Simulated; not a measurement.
For ZrCu (Pm-3m, No. 221; start mp-2210), PBE (PAW) gives:

| Property | Result |
|---|---|
| equilibrium lattice constant a | 3.272 Å |
| enthalpy of formation | -0.121 eV/atom |

Task: What does r²SCAN (PAW) give for the same quantities?

Result: 
- lattice constant a: 3.256 Å (decreases by 0.5 %)
- formation enthalpy: -0.099 eV/atom (moves by +0.022 eV/atom)

Changes are worked out from the printed values.

Unless a cell is named, each level is at its own relaxed cell (PBE 17.52, r²SCAN 17.26 Å³/atom).

Caveats: the relaxation could not lower the start's symmetry, so the cell can be a saddle point above a distorted one (PBE, r²SCAN). The program's density-functional and Hartree–Fock values are scalar-relativistic unless marked +SOC, with PAW data made under PBE.

A start named mp-… is a Materials Project structure, which can be a computed phase never made.
